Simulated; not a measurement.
The parent structure is KF in the rock salt structure (space group Fm-3m, No. 225; a = 5.318 Å). Axes: x, y, z lie along the cube axes.

Method: Kohn–Sham DFT with the r2SCAN functional, run with PAW and 500 eV plane waves, no SOC.

Modification: the cell is compressed by 4.32 % along y with no lateral relaxation; the atoms relax in the strained cell.

Task: Predict the stress tensor and what it implies for the stiffness.

Result: Stress of the strained cell less that of the base (GPa, compression positive):
```
   0.69    0.00    0.00
   0.00    4.52    0.00
   0.00    0.00    0.69
```

Then −Δσ_ii/ε with ε = -0.0432 gives secant stiffness values (nonlinear terms included at this strain): C22 ≈ 105 GPa, C12 ≈ 16 GPa and C23 ≈ 16 GPa.

As a check, the harmonic strain energy −½ V₀ Δσ:ε is 11 meV/atom; the computed energy rise is 10 meV/atom.

No phonon test of stability was made.
